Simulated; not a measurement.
```xyz
64
Lattice="6.2709 -0.0033 -0.0079 -0.0058 10.8305 -0.0182 -0.0128 -0.0169 10.0699" Properties=species:S:1:pos:R:3 pbc="T T T"
Al    -0.0380     1.7927    -0.0275
Al     0.0109     1.8036     5.0268
Al     3.1434     1.7933     0.0189
Si     3.1343     1.7951     4.9939
Al     1.5683     4.5278     0.0381
Al     1.5405     4.4984     5.0385
Si    -0.0070     7.2435     0.0243
Al    -0.0118     7.2206     4.9758
Al     4.6931     4.5238    -0.0070
Al     4.7308     4.4674     5.0632
Si     3.1337     7.2472     0.0135
Al     3.1182     7.2116     4.9579
Si     1.5639     9.9240    -0.0027
Al     1.5884     9.9381     5.0235
Si     4.6834     9.9713    -0.0033
Al     4.6670     9.9136     4.9378
Al     1.5766     0.8628     2.5217
Al     1.5522     0.8538     7.5452
Si     4.6660     0.9043     2.4827
Si     4.7266     0.8565     7.5150
Al     3.1499     3.6172     2.5469
Al     3.1338     3.5969     7.5331
Al     1.5598     6.3153     2.5353
Al     1.5624     6.3277     7.4719
Al    -0.0237     3.6295     2.5302
Al    -0.0130     3.5870     7.5726
Al     4.6988     6.3085     2.5495
Al     4.6850     6.3264     7.3576
Si     3.1472     8.9949     2.4963
Al     3.1218     9.0120     7.4519
Al     6.2520     8.9722     2.5404
Al     6.2675     9.0369     7.3258
N     -0.0778     1.7376     1.9578
C     -0.0636     1.7333     6.9679
N      3.1829     1.7823     1.9422
N      3.1985     1.7179     6.8318
N      1.5826     4.4397     1.9292
N      1.5656     4.4878     6.9660
C     -0.0011     7.1793     1.7780
N      0.0075     7.2198     6.9801
N      4.6790     4.4491     1.8723
N      4.6913     4.4716     7.0081
C      3.1226     7.2845     1.7956
N      3.1037     7.2374     6.9483
N      1.6199     9.9216     1.7562
N      1.5988     9.9276     6.9809
C      4.6260    10.0046     1.8236
N      4.6509     9.9963     6.9312
N      1.6691     0.9917     4.4312
N      1.5606     0.7703     9.5326
N      4.6068     1.0068     4.3098
C      4.6460     0.7888     9.3612
N      3.1260     3.4712     4.4942
N      3.0941     3.5833     9.4516
N      1.5587     6.2514     4.4455
N      1.5701     6.4097     9.4351
N      0.0120     3.5604     4.4175
N      0.0005     3.6243     9.5100
C      4.6844     6.2377     4.4842
N      4.6687     6.4338     9.3987
C      3.0967     9.0604     4.2950
N      3.0978     9.0003     9.4578
C      6.2836     9.1029     4.4651
N      6.2717     9.0172     9.4464
```

The mixing enthalpy is taken against the end members in the wurtzite type (which need not be the stable form of CSi), relaxed in the same cell and mesh.

Method: PBE (plane waves to 420 eV, PAW). Spin–orbit coupling is left out; PBE gaps are too small against experiment. Its k-point mesh 3×2×2, Fermi–Dirac width 0.01 eV.

Task: Give the composition and order of this alloy cell, and its volume, bond lengths, mixing enthalpy and gap.

Result: A 64-atom cell of (Al,Si)(N,C) started in the wurtzite structure, site fractions Al 0.750, Si 0.250, N 0.750, C 0.250, short-range order +0.11 in the first shell of the mixed sites (0 is random, a negative value favours unlike neighbours), space group P1 at the end.
| Item | Result |
|---|---|
| volume per atom | 10.69 Å³ |
| Al–N bonds | 1.932 Å on average, from 1.838 to 2.121 (74) |
| Al–C bonds | 1.937 Å on average, from 1.863 to 2.055 (22) |
| N–Si bonds | 1.853 Å on average, from 1.749 to 1.956 (22) |
| C–Si bonds | 1.824 Å on average, from 1.755 to 1.913 (10) |
| mixing enthalpy per site of the first mixed sublattice | 315 meV |
| departure of the mean lattice parameter from Vegard's line | +0.2 % |
| PBE gap over the mesh and listed points off it | 1.31 eV |
